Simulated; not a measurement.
Start of a relaxation of (SrTiO3)6/(NaTaO3)2 cubic perovskite (001) superlattice on NaTaO3 (NaTaO3 held in this type, which need not be the stable form; untilted, as the cell's symmetry holds it, where a distortion can lie lower):

```
CELL_PARAMETERS angstrom
      3.97704     0.00000     0.00000
      0.00000     3.97704     0.00000
      0.00000     0.00000    31.40866
ATOMIC_POSITIONS crystal
  Sr 0.00000 0.00000 0.00000
  O  0.50000 0.50000 0.00000
  Ti 0.50000 0.50000 0.06223
  O  0.50000 0.00000 0.06223
  O  0.00000 0.50000 0.06223
  Sr 0.00000 0.00000 0.12446
  O  0.50000 0.50000 0.12446
  Ti 0.50000 0.50000 0.18669
  O  0.50000 0.00000 0.18669
  O  0.00000 0.50000 0.18669
  Sr 0.00000 0.00000 0.24892
  O  0.50000 0.50000 0.24892
  Ti 0.50000 0.50000 0.31115
  O  0.50000 0.00000 0.31115
  O  0.00000 0.50000 0.31115
  Sr 0.00000 0.00000 0.37338
  O  0.50000 0.50000 0.37338
  Ti 0.50000 0.50000 0.43561
  O  0.50000 0.00000 0.43561
  O  0.00000 0.50000 0.43561
  Sr 0.00000 0.00000 0.49784
  O  0.50000 0.50000 0.49784
  Ti 0.50000 0.50000 0.56007
  O  0.50000 0.00000 0.56007
  O  0.00000 0.50000 0.56007
  Sr 0.00000 0.00000 0.62230
  O  0.50000 0.50000 0.62230
  Ti 0.50000 0.50000 0.68453
  O  0.50000 0.00000 0.68453
  O  0.00000 0.50000 0.68453
  Na 0.00000 0.00000 0.74730
  O  0.50000 0.50000 0.74730
  Ta 0.50000 0.50000 0.81061
  O  0.50000 0.00000 0.81061
  O  0.00000 0.50000 0.81061
  Na 0.00000 0.00000 0.87392
  O  0.50000 0.50000 0.87392
  Ta 0.50000 0.50000 0.93723
  O  0.50000 0.00000 0.93723
  O  0.00000 0.50000 0.93723
```

The numbers are results of PBE (plane waves to 420 eV, PAW), not measurements. No spin–orbit coupling; the runs are not spin-polarised. Its k-point mesh 9×9×1, Fermi–Dirac width 0.05 eV.

Held fixed: cell quantities a, b, angles; free forces relaxed under 0.02 eV/Å.

Q: What does it relax into, and how much energy is released?

A: The energy falls by 1.081 eV, and the end has space group P4mm, which the start had and the run cannot lower.

```
CELL_PARAMETERS angstrom
      3.97704     0.00000     0.00000
      0.00000     3.97704     0.00000
      0.00000     0.00000    31.58843
ATOMIC_POSITIONS crystal
  Sr 0.00000 0.00000 0.00396
  O  0.50000 0.50000 0.99928
  Ti 0.50000 0.50000 0.06437
  O  0.50000 0.00000 0.06168
  O  0.00000 0.50000 0.06168
  Sr 0.00000 0.00000 0.12698
  O  0.50000 0.50000 0.12374
  Ti 0.50000 0.50000 0.18906
  O  0.50000 0.00000 0.18605
  O  0.00000 0.50000 0.18605
  Sr 0.00000 0.00000 0.25120
  O  0.50000 0.50000 0.24823
  Ti 0.50000 0.50000 0.31359
  O  0.50000 0.00000 0.31053
  O  0.00000 0.50000 0.31053
  Sr 0.00000 0.00000 0.37564
  O  0.50000 0.50000 0.37273
  Ti 0.50000 0.50000 0.43806
  O  0.50000 0.00000 0.43500
  O  0.00000 0.50000 0.43500
  Sr 0.00000 0.00000 0.50024
  O  0.50000 0.50000 0.49722
  Ti 0.50000 0.50000 0.56236
  O  0.50000 0.00000 0.55934
  O  0.00000 0.50000 0.55934
  Sr 0.00000 0.00000 0.62524
  O  0.50000 0.50000 0.62169
  Ti 0.50000 0.50000 0.68579
  O  0.50000 0.00000 0.68283
  O  0.00000 0.50000 0.68283
  Na 0.00000 0.00000 0.73876
  O  0.50000 0.50000 0.74737
  Ta 0.50000 0.50000 0.80816
  O  0.50000 0.00000 0.81174
  O  0.00000 0.50000 0.81174
  Na 0.00000 0.00000 0.86610
  O  0.50000 0.50000 0.87404
  Ta 0.50000 0.50000 0.93517
  O  0.50000 0.00000 0.93859
  O  0.00000 0.50000 0.93859
```
